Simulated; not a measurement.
A geometry from early in the relaxation of a constructed model of the (111) surface of germanium, (√3x√3)R30° Pb adatom at T4 (bottom of the slab: 3 H on 3 bottom sites).

```xyz
28
Lattice="6.1094 3.5273 0.0000 -6.1094 3.5273 0.0000 0.0000 0.0000 30.5000" Properties=species:S:1:pos:R:3 pbc="T T T"
Ge     0.0000     0.0000     9.6667
Ge    -2.0365     3.5273     9.6667
Ge     2.0365     3.5273     9.6667
Ge    -4.0729     2.3515    10.4981
Ge     0.0000     2.3515    10.4981
Ge     4.0729     2.3515    10.4981
Ge    -4.0729     2.3515    12.9922
Ge     0.0000     2.3515    12.9922
Ge     4.0729     2.3515    12.9922
Ge    -2.0365     1.1758    13.8236
Ge     2.0365     1.1758    13.8236
Ge     0.0000     4.7030    13.8236
Ge    -2.0365     1.1758    16.3178
Ge     2.0365     1.1758    16.3178
Ge     0.0000     4.7030    16.3178
Ge     0.0000     0.0000    17.1491
Ge    -2.0365     3.5273    17.1491
Ge     2.0365     3.5273    17.1491
Ge     0.0000     0.0000    19.6433
Ge    -2.0365     3.5273    19.6433
Ge     2.0365     3.5273    19.6433
Ge    -4.0729     2.3515    20.4747
Ge     0.0000     2.3515    20.4747
Ge     4.0729     2.3515    20.4747
H      0.0000     0.0000     8.0967
H     -2.0365     3.5273     8.0967
H      2.0365     3.5273     8.0967
Pb     0.0000     0.0000    22.4033
```

Model: 28-atom slab, 14.3 Å thick at the start with caps and adatoms, 5x5x1 mesh, Fermi-Dirac 0.025 eV, dipole correction, one frame; held to the start's symmetry, so lower structures may exist; spin-polarised, no spin-orbit, no U.

Q: Which of the free atoms feel forces over three tenths of the largest in PBE run with an electronic-structure code, and what are they? Held atoms (counted from 1): 1, 2, 3, 4, 5, 6.

A: 

```
atom  Fx (eV/Å)    Fy     Fz
----  ---------  ----  -----
Ge19       0.00  0.00  -2.00
Pb28       0.00  0.00   0.67
```
